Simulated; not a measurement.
# Effect of isotropic strain +2.55 % on FeS2

Take FeS₂ (space group Pa-3, No. 205; a = 5.403 Å; non-magnetic) as the base.

Modification: every lattice vector is stretched by 2.55 %; the atoms relax in the strained cell.

All numbers come from an electronic-structure code, r2SCAN, PAW, cutoff 500 eV, spin-orbit coupling left out. Γ-centred 5×5×5 mesh, Fermi–Dirac width 0.05 eV.

```tsv
quantity	base	changed	shift
volume per atom	13.14 Å³	14.17 Å³	+1.03 Å³
space group	Pa-3 (No. 205)	Pa-3 (No. 205)	–
energy relative to the base (free energy F)	0 meV/atom	+34 meV/atom	+34 meV/atom
pressure	0.01 GPa	-9.72 GPa	-9.725 GPa
band gap (an upper bound: an edge found on the path is not a true extremum; both cells)	0.92 eV	1.09 eV	+0.17 eV
largest internal atomic displacement	–	0.014 Å	–
```

Final structure:

```xyz
12
Lattice="5.5406 0.0000 0.0000 0.0000 5.5406 0.0000 0.0000 0.0000 5.5406" Properties=species:S:1:pos:R:3 pbc="T T T"
Fe     0.0000     0.0000     0.0000
Fe     2.7703     2.7703     0.0000
Fe     0.0000     2.7703     2.7703
Fe     2.7703     0.0000     2.7703
S      2.1414     2.1414     2.1414
S      4.9117     0.6289     3.3993
S      3.3993     4.9117     0.6289
S      0.6289     3.3993     4.9117
S      3.3993     3.3993     3.3993
S      0.6289     4.9117     2.1414
S      2.1414     0.6289     4.9117
S      4.9117     2.1414     0.6289
```

No phonon test of stability was made. Seeded moments were not kept for the base. The final runs are not spin-polarised.
